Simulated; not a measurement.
Perfect supercell of NiAl (Pm-3m). These are PBE, PAW (plane waves to 420 eV) values and carry that method's errors.

The input as run:

Input:
```yaml
crystal:
  lattice:
    - [2.89278944, 0.0, 0.0]
    - [0.0, 2.89278944, 0.0]
    - [0.0, 0.0, 2.89278944]
  atoms:
    - { symbol: Al, position: [0.5, 0.5, 0.5] }
    - { symbol: Ni, position: [0.0, 0.0, 0.0] }
  supercell: [3, 3, 3]
basis:
  ecutwfc: 420
  ecutrho_ratio: 4
  xc_grid: 2
kpoints:
  mp_grid: { grid: [4, 4, 4], shift: [0.5, 0.5, 0.5] }
hamiltonian:
  xc: pbe
  dispersion: none
  pseudopotentials: { paw: { folder: ./paw }, kind: paw }
scf:
  n_extra_bands: 66
  occupations: { method: fermi_dirac, width: 0.05 }
checkpoint:
  read: host.run
  write: host.mesh.run
  write_every: 1000
  write_wavefunctions: false
output:
  forces: true
  eigenvalues: true
  eigenstates:
    kpoints:
      - [0.0, 0.0, 0.0]
    e_range: [-1.0, 1.0]
    localisation: true
```

Output (later SCF tables left out, long numbers rounded):

```
WARN dft: RAYON_NUM_THREADS=4 ignored (pool sized by the plan → 4); use --threads N
Pseudopotentials: kind: paw
Pseudopotential: Al, paw, valence charge 3
Pseudopotential: Ni, paw, valence charge 18
Functional definition: PBE
Crystal: 54 atoms, lattice volume = 653.603 Å³
Basis set: ecut = 420 eV, 12893 PW (Γ), exchange–correlation on 120×120×120 points (8 copies of the dense FFT grid, shifted against one another)
Bands: 350, of which v1, the nominal top of the filled ones, is band 284 counted from 1 (283 counted from 0)
Symmetry: 1296 space group operations
Space group: Pm-3m (ITA 221), of the structure as read, at distance tolerance 8.7e-5 Å
k-points: 4 of 64
Initial density: read from a saved state, or passed on in memory by an earlier SCF of this step, an earlier step, the calling program or the single point that …
Stability of the state it starts from, as read at its close in the unpolarized treatment …
Initial wavefunctions: pseudopotential atomic-orbital guess
Eigensolver: davidson
Functional: x = pbe(κ = 0.804, μ = 0.219515), c = pbe(β = 0.066725)
iter 1 solved again at ethr=7.30e-8 eV; its pass at ethr=3.10e-3 eV (dr2=4.14e-4 eV) is discarded
SCF iter   1: F=—  HF=-172220.718147 eV  |F-HF|=—  |Δ(HF+E_count)|=         —  Δρ=8.87e-7  dr2=3.12e-9  ethr=7.30e-8  ⟨swp⟩=5.2  Hψ=9235  notcnv=0
all-band conjugate gradients solve this SCF's bands
preconditioner: auto → Kerker (q_TF=auto, 2.664 Å⁻¹)
SCF iter   2: F=—  HF=-172220.717359 eV  |F-HF|=—  |Δ(HF+E_count)|=   7.88e-4  Δρ=6.03e-7  dr2=1.49e-9  ethr=1.00e-12  ⟨swp⟩=9.2  Hψ=7290  notcnv=0
SCF iter   3: F=-172220.717359 eV  HF=-172220.717359 eV  |F-HF|=0.00e0  |Δ(HF+E_count)|=  1.16e-10  Δρ=1.24e-7  dr2=7.37e-11  ethr=1.00e-12  ⟨swp⟩=2.0  Hψ=3103  notcnv=0
SCF 1 converged in 3 iterations: F = -172220.717359 eV  dr2 = 7.37e-11
NSCF: frozen V_eff on 1 k-points
SCF converged after 3 iterations
Free energy (F): -172220.717359 eV
Harris-Foulkes:  -172220.717359 eV  (|F-HF|=0.00e0)
Internal energy: -172220.577972 eV  (E = F + TS)
E sigma→0 (E₀):  -172220.647665 eV
Entropy (-TS):   -0.139387 eV (-2.581 meV/atom)
Fermi energy:    13.655038 eV
--- Per-component energies (eV) ---
  E_band       = -9234.947561
  E_kinetic    = 9923.932158
  E_local      = -101591.005005  (includes V_loc(G=0)·N_el)
  E_nonlocal   = -2923.133546
  E_hartree    = 53248.534033
  E_xc         = -4110.191007
  E_vxc        = -4779.805222  (∫ρ·V_xc dr)
  E_paw        = -57456.785600  (= ΣΔE_a)
  E_vpaw       = -16362.031813  (= ΣTr[D̂ρ^β])
  E_aug_tail   = 0.025277  (compensation charges beyond the density's cutoff)
  E_ewald      = -69311.954281
  E_smearing   = -0.139387  (= −TS)
  E_closure    = -0.000000  (closes the sum)
  Σ components = -172220.717359   (vs F -172220.717359, Δ=0.00e0)
  [band-id]    e_kinetic+e_local+e_nonlocal+2·e_hartree+e_vxc+e_vpaw+e_augmentation_tail = -9234.950085   (vs E_band -9234.947561, Δ=-2.52e-3)
--- Forces (eV/Å), atoms counted from 1 ---
  atom   1  Al    -0.00000000    -0.00000000    -0.00000000
  atom   2  Ni    -0.00000000     0.00000000     0.00000000
  atom   3  Al     0.00000000    -0.00000000     0.00000000
  atom   4  Ni     0.00000000     0.00000000     0.00000000
  atom   5  Al    -0.00000000     0.00000000     0.00000000
  atom   6  Ni    -0.00000000    -0.00000000     0.00000000
  atom   7  Al     0.00000000     0.00000000    -0.00000000
  atom   8  Ni    -0.00000000     0.00000000    -0.00000000
  atom   9  Al     0.00000000     0.00000000    -0.00000000
  atom  10  Ni    -0.00000000     0.00000000     0.00000000
  atom  11  Al    -0.00000000     0.00000000     0.00000000
  atom  12  Ni    -0.00000000    -0.00000000     0.00000000
  atom  13  Al     0.00000000    -0.00000000    -0.00000000
  atom  14  Ni    -0.00000000    -0.00000000    -0.00000000
  atom  15  Al    -0.00000000    -0.00000000     0.00000000
  atom  16  Ni    -0.00000000    -0.00000000     0.00000000
  atom  17  Al     0.00000000     0.00000000    -0.00000000
  atom  18  Ni     0.00000000    -0.00000000     0.00000000
  atom  19  Al    -0.00000000     0.00000000    -0.00000000
  atom  20  Ni     0.00000000     0.00000000     0.00000000
  atom  21  Al    -0.00000000     0.00000000     0.00000000
  atom  22  Ni     0.00000000     0.00000000    -0.00000000
  atom  23  Al     0.00000000     0.00000000    -0.00000000
  atom  24  Ni     0.00000000    -0.00000000     0.00000000
  atom  25  Al     0.00000000    -0.00000000    -0.00000000
  atom  26  Ni     0.00000000    -0.00000000    -0.00000000
  atom  27  Al     0.00000000     0.00000000     0.00000000
  atom  28  Ni     0.00000000     0.00000000     0.00000000
  atom  29  Al     0.00000000    -0.00000000     0.00000000
  atom  30  Ni     0.00000000    -0.00000000    -0.00000000
  atom  31  Al    -0.00000000    -0.00000000    -0.00000000
  atom  32  Ni     0.00000000     0.00000000     0.00000000
  atom  33  Al    -0.00000000    -0.00000000     0.00000000
  atom  34  Ni     0.00000000     0.00000000     0.00000000
  atom  35  Al     0.00000000     0.00000000     0.00000000
  atom  36  Ni     0.00000000     0.00000000    -0.00000000
  atom  37  Al    -0.00000000     0.00000000     0.00000000
  atom  38  Ni     0.00000000     0.00000000     0.00000000
  atom  39  Al    -0.00000000     0.00000000     0.00000000
  atom  40  Ni     0.00000000     0.00000000    -0.00000000
  atom  41  Al    -0.00000000     0.00000000     0.00000000
  atom  42  Ni    -0.00000000     0.00000000     0.00000000
  atom  43  Al     0.00000000    -0.00000000    -0.00000000
  atom  44  Ni     0.00000000    -0.00000000    -0.00000000
  atom  45  Al    -0.00000000    -0.00000000     0.00000000
  atom  46  Ni     0.00000000    -0.00000000     0.00000000
  atom  47  Al    -0.00000000    -0.00000000     0.00000000
  atom  48  Ni     0.00000000    -0.00000000     0.00000000
  atom  49  Al    -0.00000000     0.00000000    -0.00000000
  atom  50  Ni    -0.00000000    -0.00000000     0.00000000
  atom  51  Al     0.00000000    -0.00000000     0.00000000
  atom  52  Ni    -0.00000000    -0.00000000    -0.00000000
  atom  53  Al     0.00000000     0.00000000    -0.00000000
  atom  54  Ni    -0.00000000     0.00000000     0.00000000
  max |Σ_I F_I| component: 5.69e-26 eV/Å
--- Band table (eV) ---
  k-point 0: bands = [bands 273 to 294 of 350] ["13.2601", "13.2916", "13.2916", "13.2916", "13.4755", "13.4755", "13.4755", "13.4755", "13.4755", "13.4755", "13.9541", "13.9541", "13.9541", "14.1480", "14.1480", "14.1480", "14.5408", "14.5408", "14.5408", "14.6898", "14.6898", "14.6898"]
  k-point 1: bands = [bands 273 to 294 of 350] ["13.0391", "13.0688", "13.2899", "13.3515", "13.3515", "13.4427", "13.4427", "13.4969", "13.5006", "13.6833", "13.6833", "13.8142", "13.8142", "13.9852", "14.0623", "14.0623", "14.1018", "14.1018", "14.2999", "14.2999", "14.4374", "14.4431"]
  k-point 2: bands = [bands 273 to 294 of 350] ["13.0696", "13.0720", "13.0720", "13.1143", "13.1143", "13.2609", "13.2609", "13.3224", "13.3277", "13.3277", "13.4358", "13.5754", "13.5754", "13.8086", "13.9037", "14.0172", "14.2741", "14.5283", "14.5283", "14.7905", "14.9022", "15.2963"]
  k-point 3: bands = [bands 273 to 294 of 350] ["13.0876", "13.0876", "13.0876", "13.1087", "13.1087", "13.1087", "13.1087", "13.1087", "13.1087", "13.1756", "13.1756", "13.1756", "13.1811", "13.1811", "13.1811", "14.8319", "15.3564", "15.3564", "15.3564", "15.4791", "15.4791", "15.4791"]
```
